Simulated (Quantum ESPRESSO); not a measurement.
**Input and output of a self-consistent single point for ScBiO3 (R-3, 10 atoms in the cell) (Quantum ESPRESSO)**

Method: LDA (PW92), PseudoDojo standard norm-conserving (LDA) pseudopotentials (plane waves; Quantum ESPRESSO).

Input as run:

```fortran
&control
  calculation = 'scf',
  prefix = 'scbio3',
  outdir = './tmp',
  pseudo_dir = './',
  tprnfor = .true.,
  tstress = .true.,
/
&system
  ibrav = 5,
  celldm(1) = 11.503935868,
  celldm(4) = 0.55009611386,
  nat = 10,
  ntyp = 3,
  ecutwfc = 85,
  occupations = 'fixed',
  nbnd = 48,
/
&electrons
  conv_thr = 1.0d-10,
  mixing_beta = 0.7,
/
ATOMIC_SPECIES
Sc    44.9559  Sc.upf
Bi   208.9804  Bi.upf
O     15.9990  O.upf
ATOMIC_POSITIONS crystal
Sc    0.851370000    0.851370000    0.851370000
Sc    0.148630000    0.148630000    0.148630000
Bi    0.636957000    0.636957000    0.636957000
Bi    0.363043000    0.363043000    0.363043000
O     0.977110000    0.206260000    0.553380000
O     0.022890000    0.793740000    0.446620000
O     0.553380000    0.977110000    0.206260000
O     0.446620000    0.022890000    0.793740000
O     0.206260000    0.553380000    0.977110000
O     0.793740000    0.446620000    0.022890000
K_POINTS automatic
3 3 3  0 0 0
```

The program printed (abridged):

```
     G-vector sticks info
     --------------------
     sticks:   dense  smooth     PW     G-vecs:    dense   smooth      PW
     Sum        2991    2991    819               105219   105219   15197

     bravais-lattice index     =            5
     lattice parameter (alat)  =      11.5039  a.u.
     unit-cell volume          =     992.6328 (a.u.)^3
     number of atoms/cell      =           10
     number of atomic types    =            3
     number of electrons       =        88.00
     number of Kohn-Sham states=           48
     kinetic-energy cutoff     =      85.0000  Ry
     charge density cutoff     =     340.0000  Ry
     scf convergence threshold =      1.0E-10
     mixing beta               =       0.7000
     number of iterations used =            8  plain     mixing
     Exchange-correlation= SLA  PW   NOGX NOGC
                           (   1   4   0   0   0   0   0)

     crystal axes: (cart. coord. in units of alat)
               a(1) = (   0.474291  -0.273832   0.836698 )
               a(2) = (   0.000000   0.547664   0.836698 )
               a(3) = (  -0.474291  -0.273832   0.836698 )

     reciprocal axes: (cart. coord. in units 2 pi/alat)
               b(1) = (  1.054205 -0.608646  0.398391 )
               b(2) = (  0.000000  1.217291  0.398391 )
               b(3) = ( -1.054205 -0.608646  0.398391 )

     ./Sc.upf
     Pseudo is Norm-conserving + core correction, Zval = 11.0
     Using radial grid of 1622 points,  6 beta functions with:

     ./Bi.upf
     Pseudo is Norm-conserving + core correction, Zval = 15.0
     Using radial grid of 1456 points,  8 beta functions with:

     ./O.upf
     Pseudo is Norm-conserving + core correction, Zval =  6.0
     Using radial grid of  926 points,  5 beta functions with:

     atomic species   valence    mass     pseudopotential
     Sc               11.00    44.95590     Sc( 1.00)
     Bi               15.00   208.98040     Bi( 1.00)
     O                 6.00    15.99900     O ( 1.00)

      6 Sym. Ops., with inversion, found

   Cartesian axes

     site n.     atom                  positions (alat units)
         1        Sc     tau(   1) = (   0.0000000  -0.0000000   2.1370195  )
         2        Sc     tau(   2) = (   0.0000000  -0.0000000   0.3730754  )
         3        Bi     tau(   3) = (   0.0000000  -0.0000000   1.5988226  )
         4        Bi     tau(   4) = (   0.0000000  -0.0000000   0.9112724  )
         5        O      tau(   5) = (   0.2009713  -0.3061360   1.4531358  )
         6        O      tau(   6) = (  -0.2009713   0.3061360   1.0569592  )
         7        O      tau(   7) = (   0.1646359   0.3271143   1.4531358  )
         8        O      tau(   8) = (  -0.1646359  -0.3271143   1.0569592  )
         9        O      tau(   9) = (  -0.3656072  -0.0209783   1.4531358  )
        10        O      tau(  10) = (   0.3656072   0.0209783   1.0569592  )

     number of k points=     6
                       cart. coord. in units 2pi/alat
        k(    1) = (   0.0000000   0.0000000   0.0000000), wk =   0.0740741
        k(    2) = (  -0.3514017  -0.2028819   0.1327971), wk =   0.4444444
        k(    3) = (  -0.3514017   0.2028819   0.2655942), wk =   0.4444444
        k(    4) = (   0.3514017   0.6086456   0.0000000), wk =   0.4444444
        k(    5) = (   0.0000000   0.0000000   0.3983913), wk =   0.1481481
        k(    6) = (   0.7028034   0.4057637   0.1327971), wk =   0.4444444

     Dense  grid:   105219 G-vectors     FFT dimensions: (  72,  72,  72)

     Initial potential from superposition of free atoms

     starting charge      87.9941, renormalised to      88.0000

     Self-consistent Calculation

     iteration #  1     ecut=    85.00 Ry     beta= 0.70
     Davidson diagonalization with overlap
     ethr =  1.00E-02,  avg # of iterations =  2.0

     total energy              =    -716.99038069 Ry
     estimated scf accuracy    <       3.76476902 Ry

     iteration #  2     ecut=    85.00 Ry     beta= 0.70
     Davidson diagonalization with overlap
     ethr =  4.28E-03,  avg # of iterations =  4.8

     total energy              =    -716.89362504 Ry
     estimated scf accuracy    <      11.10070084 Ry

     iteration #  3     ecut=    85.00 Ry     beta= 0.70
     Davidson diagonalization with overlap
     ethr =  4.28E-03,  avg # of iterations =  4.7

     total energy              =    -718.96237395 Ry
     estimated scf accuracy    <       0.10620721 Ry

   [... 9 blocks of this kind left out ...]

     iteration # 13     ecut=    85.00 Ry     beta= 0.70
     Davidson diagonalization with overlap
     ethr =  1.18E-13,  avg # of iterations =  8.3

     total energy              =    -718.99570177 Ry
     estimated scf accuracy    <          2.4E-10 Ry

     iteration # 14     ecut=    85.00 Ry     beta= 0.70
     Davidson diagonalization with overlap
     ethr =  1.18E-13,  avg # of iterations =  5.3

     End of self-consistent calculation

          k = 0.0000 0.0000 0.0000 ( 13115 PWs)   bands (ev):

   -39.0164 -38.9899 -18.0492 -18.0492 -17.9994 -17.9170 -17.8681 -17.8681
   -13.4936 -13.4936 -13.4806 -13.4806 -13.4583 -13.4400 -13.3821 -13.3821
   -13.3768 -13.3768  -8.8219  -7.3940  -7.3513  -7.3513  -7.2827  -7.2827
    -0.9899  -0.8947   3.9884   3.9884   4.2581   4.8436   4.8436   5.4192
     5.8666   6.1422   6.1422   6.5552   6.5552   7.1199   7.1199   7.2392
     7.3651   7.3651   7.4818   8.5365  12.1723  12.1724  12.2175  12.2641

          k =-0.3514-0.2029 0.1328 ( 13127 PWs)   bands (ev):

   -39.0108 -38.9955 -18.0627 -18.0314 -17.9710 -17.9467 -17.8880 -17.8544
   -13.5149 -13.5122 -13.4763 -13.4692 -13.4407 -13.4158 -13.4046 -13.3974
   -13.3691 -13.3592  -8.4617  -7.7416  -7.5903  -7.4463  -7.1975  -7.1424
    -0.9831  -0.9627   3.7250   4.3412   4.5370   4.9676   5.1892   5.7363
     5.7715   6.0858   6.2498   6.4379   6.6592   6.8001   6.9601   7.0762
     7.2226   7.3210   8.0053   8.3550  11.5073  11.7762  12.2300  12.5610

   [... 4 blocks of this kind left out ...]

     highest occupied, lowest unoccupied level (ev):     8.5365   11.0151

!    total energy              =    -718.99570177 Ry
     estimated scf accuracy    <          6.4E-13 Ry

     The total energy is the sum of the following terms:
     one-electron contribution =    -203.68698449 Ry
     hartree contribution      =     152.15920774 Ry
     xc contribution           =    -165.94216768 Ry
     ewald contribution        =    -501.52575733 Ry

     convergence has been achieved in  14 iterations

     Forces acting on atoms (cartesian axes, Ry/au):

     atom    1 type  1   force =     0.00000000    0.00000000   -0.00643606
     atom    2 type  1   force =     0.00000000    0.00000000    0.00643606
     atom    3 type  2   force =     0.00000000    0.00000000    0.01724788
     atom    4 type  2   force =     0.00000000    0.00000000   -0.01724788
     atom    5 type  3   force =     0.00288612   -0.00031289   -0.00721911
     atom    6 type  3   force =    -0.00288612    0.00031289    0.00721911
     atom    7 type  3   force =    -0.00117209    0.00265589   -0.00721911
     atom    8 type  3   force =     0.00117209   -0.00265589    0.00721911
     atom    9 type  3   force =    -0.00171403   -0.00234301   -0.00721911
     atom   10 type  3   force =     0.00171403    0.00234301    0.00721911

     Total force =     0.032266     Total SCF correction =     0.000003

          total   stress  (Ry/bohr**3)                   (kbar)     P=     -134.53
  -0.00094682   0.00000000   0.00000000         -139.28        0.00        0.00
  -0.00000000  -0.00094682  -0.00000000           -0.00     -139.28       -0.00
  -0.00000000  -0.00000000  -0.00085000           -0.00       -0.00     -125.04

   JOB DONE.
```

The run converged in 14 iterations.

The starting cell comes from a database of computed structures (which also holds hypothetical and non-ambient phases and stackings), without a prior relaxation at this level. Its lattice was rescaled by a random factor within 2.5 % of one. Spin-orbit coupling is off. With a pressure of about -13 GPa the cell is away from its equilibrium volume at this level.

Cost on one core of a shared machine: roughly 4 min.
